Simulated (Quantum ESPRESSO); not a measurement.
**A self-consistent single point of In2S3O12 (R-3, 34 atoms in the cell) with Quantum ESPRESSO**

Computed with PBEsol, GBRV 1.5 ultrasoft (PBESOL) pseudopotentials (plane waves; Quantum ESPRESSO).

Input:

```fortran
&control
    calculation = 'scf'
    outdir = './tmp'
    pseudo_dir = './'
    tprnfor = .true.
    tstress = .true.
/
&system
    ibrav = 0
    celldm(1) = 17.3120884314
    nat = 34
    ntyp = 3
    ecutwfc = 40
    ecutrho = 200
    occupations = 'smearing'
    smearing = 'fermi-dirac'
    degauss = 0.0036749
/
&electrons
    conv_thr = 1e-10
    mixing_beta = 0.5
/
ATOMIC_SPECIES
In   114.8180  in_pbesol_v1.4.uspp.F.UPF
S     32.0600  s_pbesol_v1.4.uspp.F.UPF
O     15.9990  o_pbesol_v1.2.uspp.F.UPF
CELL_PARAMETERS alat
   0.4610833796     0.2662066134     0.8464845870
  -0.4610833796     0.2662066134     0.8464845870
   0.0000000000    -0.5324132267     0.8464845870
ATOMIC_POSITIONS crystal
In    0.1445000000    0.1445000000    0.1445000000
In    0.8555000000    0.8555000000    0.8555000000
In    0.3483730000    0.3483730000    0.3483730000
In    0.6516270000    0.6516270000    0.6516270000
S     0.4559400000    0.0406200000    0.7519300000
S     0.5440600000    0.9593800000    0.2480700000
S     0.7519300000    0.4559400000    0.0406200000
S     0.2480700000    0.5440600000    0.9593800000
S     0.0406200000    0.7519300000    0.4559400000
S     0.9593800000    0.2480700000    0.5440600000
O     0.5980700000    0.0199400000    0.7973400000
O     0.4019300000    0.9800600000    0.2026600000
O     0.7973400000    0.5980700000    0.0199400000
O     0.2026600000    0.4019300000    0.9800600000
O     0.0199400000    0.7973400000    0.5980700000
O     0.9800600000    0.2026600000    0.4019300000
O     0.4721300000    0.8519000000    0.7939000000
O     0.5278700000    0.1481000000    0.2061000000
O     0.7939000000    0.4721300000    0.8519000000
O     0.2061000000    0.5278700000    0.1481000000
O     0.8519000000    0.7939000000    0.4721300000
O     0.1481000000    0.2061000000    0.5278700000
O     0.2624800000    0.1344300000    0.8691300000
O     0.7375200000    0.8655700000    0.1308700000
O     0.8691300000    0.2624800000    0.1344300000
O     0.1308700000    0.7375200000    0.8655700000
O     0.1344300000    0.8691300000    0.2624800000
O     0.8655700000    0.1308700000    0.7375200000
O     0.4891300000    0.1601600000    0.5480500000
O     0.5108700000    0.8398400000    0.4519500000
O     0.5480500000    0.4891300000    0.1601600000
O     0.4519500000    0.5108700000    0.8398400000
O     0.1601600000    0.5480500000    0.4891300000
O     0.8398400000    0.4519500000    0.5108700000
K_POINTS automatic
2 2 2  0 0 0
```

The program printed (abridged):

```
     Message from routine setup:
     using ibrav=0 with symmetry is DISCOURAGED, use correct ibrav instead
     G-vector sticks info
     --------------------
     sticks:   dense  smooth     PW     G-vecs:    dense   smooth      PW
     Sum        3887    3117    845               154241   110549   15613

     bravais-lattice index     =            0
     lattice parameter (alat)  =      17.3121  a.u.
     unit-cell volume          =    3234.5733 (a.u.)^3
     number of atoms/cell      =           34
     number of atomic types    =            3
     number of electrons       =       232.00
     number of Kohn-Sham states=          139
     kinetic-energy cutoff     =      40.0000  Ry
     charge density cutoff     =     200.0000  Ry
     scf convergence threshold =      1.0E-10
     mixing beta               =       0.5000
     number of iterations used =            8  plain     mixing
     Exchange-correlation= SLA  PW   PSX  PSC
                           (   1   4  10   8   0   0   0)

     crystal axes: (cart. coord. in units of alat)
               a(1) = (   0.461083   0.266207   0.846485 )
               a(2) = (  -0.461083   0.266207   0.846485 )
               a(3) = (   0.000000  -0.532413   0.846485 )

     reciprocal axes: (cart. coord. in units 2 pi/alat)
               b(1) = (  1.084403  0.626080  0.393785 )
               b(2) = ( -1.084403  0.626080  0.393785 )
               b(3) = (  0.000000 -1.252160  0.393785 )

     ./in_pbesol_v1.4.uspp.F.UPF
     Pseudo is Ultrasoft + core correction, Zval = 13.0
     Using radial grid of  889 points,  6 beta functions with:
     Q(r) pseudized with  6 coefficients,  rinner =    1.400   1.400   1.400
                                                       1.400   1.400

     ./s_pbesol_v1.4.uspp.F.UPF
     Pseudo is Ultrasoft + core correction, Zval =  6.0
     Using radial grid of  907 points,  6 beta functions with:
     Q(r) pseudized with  8 coefficients,  rinner =    1.300   1.300   1.300
                                                       1.300   1.300

     ./o_pbesol_v1.2.uspp.F.UPF
     Pseudo is Ultrasoft + core correction, Zval =  6.0
     Using radial grid of  737 points,  5 beta functions with:
     Q(r) pseudized with  8 coefficients,  rinner =    0.900   0.900   0.900
                                                       0.900   0.900

     atomic species   valence    mass     pseudopotential
     In               13.00   114.81800     In( 1.00)
     S                 6.00    32.06000     S ( 1.00)
     O                 6.00    15.99900     O ( 1.00)

      6 Sym. Ops., with inversion, found

   Cartesian axes

     site n.     atom                  positions (alat units)
         1        In     tau(   1) = (   0.0000000   0.0000000   0.3669511  )
         2        In     tau(   2) = (   0.0000000   0.0000000   2.1725027  )
         3        In     tau(   3) = (   0.0000000   0.0000000   0.8846771  )
         4        In     tau(   4) = (   0.0000000   0.0000000   1.6547766  )
         5        S      tau(   5) = (   0.1914971  -0.2681499   1.0568275  )
         6        S      tau(   6) = (  -0.1914971   0.2681499   1.4826262  )
   [... 23 lines left out ...]
        30        O      tau(  30) = (  -0.1516826   0.1189438   1.5259239  )
        31        O      tau(  31) = (   0.0271670   0.1908329   1.0135299  )
        32        O      tau(  32) = (  -0.0271670  -0.1908329   1.5259239  )
        33        O      tau(  33) = (  -0.1788496  -0.0718891   1.0135299  )
        34        O      tau(  34) = (   0.1788496   0.0718891   1.5259239  )

     number of k points=     4  Fermi-Dirac smearing, width (Ry)=  0.0037
                       cart. coord. in units 2pi/alat
        k(    1) = (   0.0000000   0.0000000   0.0000000), wk =   0.2500000
        k(    2) = (   0.0000000   0.6260801  -0.1968927), wk =   0.7500000
        k(    3) = (   0.5422013   0.3130401  -0.3937855), wk =   0.7500000
        k(    4) = (   0.0000000   0.0000000  -0.5906782), wk =   0.2500000

     Dense  grid:   154241 G-vectors     FFT dimensions: (  80,  80,  80)

     Smooth grid:   110549 G-vectors     FFT dimensions: (  72,  72,  72)

     Initial potential from superposition of free atoms

     starting charge     225.9997, renormalised to     232.0000

     Self-consistent Calculation

     iteration #  1     ecut=    40.00 Ry     beta= 0.50
     Davidson diagonalization with overlap
     ethr =  1.00E-02,  avg # of iterations =  6.0

     total energy              =   -1448.06098155 Ry
     estimated scf accuracy    <       6.90307338 Ry

     iteration #  2     ecut=    40.00 Ry     beta= 0.50
     Davidson diagonalization with overlap
     ethr =  2.98E-03,  avg # of iterations =  3.5

     total energy              =   -1450.42504190 Ry
     estimated scf accuracy    <       1.10276409 Ry

     iteration #  3     ecut=    40.00 Ry     beta= 0.50
     Davidson diagonalization with overlap
     ethr =  4.75E-04,  avg # of iterations =  7.5

     total energy              =   -1450.53232053 Ry
     estimated scf accuracy    <       0.08230902 Ry

   [... 8 blocks of this kind left out ...]

     iteration # 12     ecut=    40.00 Ry     beta= 0.50
     Davidson diagonalization with overlap
     ethr =  4.36E-12,  avg # of iterations =  4.0

     total energy              =   -1450.55436986 Ry
     estimated scf accuracy    <          4.6E-09 Ry

     iteration # 13     ecut=    40.00 Ry     beta= 0.50
     Davidson diagonalization with overlap
     ethr =  1.99E-12,  avg # of iterations =  2.0

     End of self-consistent calculation

          k = 0.0000 0.0000 0.0000 ( 13835 PWs)   bands (ev):

   -20.2419 -20.1404 -20.1287 -20.1287 -20.1216 -20.1216 -16.0768 -16.0283
   -16.0088 -15.9083 -15.9083 -15.8962 -15.8962 -15.8815 -15.8815 -15.8590
   -15.8197 -15.8197 -15.8187 -15.8171 -15.8171 -15.7810 -15.7664 -15.7664
   [... 15 lines left out ...]

          k = 0.0000 0.6261-0.1969 ( 13836 PWs)   bands (ev):

   -20.1871 -20.1851 -20.1307 -20.1300 -20.1265 -20.1260 -16.0374 -16.0324
   -15.9547 -15.9354 -15.9024 -15.9019 -15.8935 -15.8774 -15.8706 -15.8479
   -15.8429 -15.8376 -15.8280 -15.8238 -15.7996 -15.7981 -15.7903 -15.7770
   [... 15 lines left out ...]

   [... 2 blocks of this kind left out ...]

     the Fermi energy is     4.6977 ev

!    total energy              =   -1450.55436986 Ry
     estimated scf accuracy    <          6.0E-11 Ry
     smearing contrib. (-TS)   =       0.00000000 Ry
     internal energy E=F+TS    =   -1450.55436986 Ry

     The total energy is F=E-TS. E is the sum of the following terms:
     one-electron contribution =    -842.11166632 Ry
     hartree contribution      =     551.01467961 Ry
     xc contribution           =    -376.44331100 Ry
     ewald contribution        =    -783.01407216 Ry

     convergence has been achieved in  13 iterations

     Forces acting on atoms (cartesian axes, Ry/au):

     atom    1 type  1   force =    -0.00000000    0.00000000    0.00248744
     atom    2 type  1   force =     0.00000000   -0.00000000   -0.00248744
     atom    3 type  1   force =     0.00000000    0.00000000   -0.00304181
     atom    4 type  1   force =    -0.00000000   -0.00000000    0.00304181
     atom    5 type  2   force =     0.00557087    0.00038829   -0.00125376
     atom    6 type  2   force =    -0.00557087   -0.00038829    0.00125376
   [... 23 lines left out ...]
     atom   30 type  3   force =     0.01011414   -0.03135119    0.00853538
     atom   31 type  3   force =    -0.02209385   -0.02443469   -0.00853538
     atom   32 type  3   force =     0.02209385    0.02443469    0.00853538
     atom   33 type  3   force =     0.03220799   -0.00691649   -0.00853538
     atom   34 type  3   force =    -0.03220799    0.00691649    0.00853538

     Total force =     0.166041     Total SCF correction =     0.000025

          total   stress  (Ry/bohr**3)                   (kbar)     P=       28.53
   0.00019796   0.00000000   0.00000000           29.12        0.00        0.00
  -0.00000000   0.00019796  -0.00000000           -0.00       29.12       -0.00
   0.00000000  -0.00000000   0.00018591            0.00       -0.00       27.35

   JOB DONE.
```

The run converged in 13 iterations.

The starting cell comes from a database of computed structures (which also holds hypothetical and non-ambient phases and stackings), without a prior relaxation at this level.

Cost on one core of a shared machine: roughly 10 min.
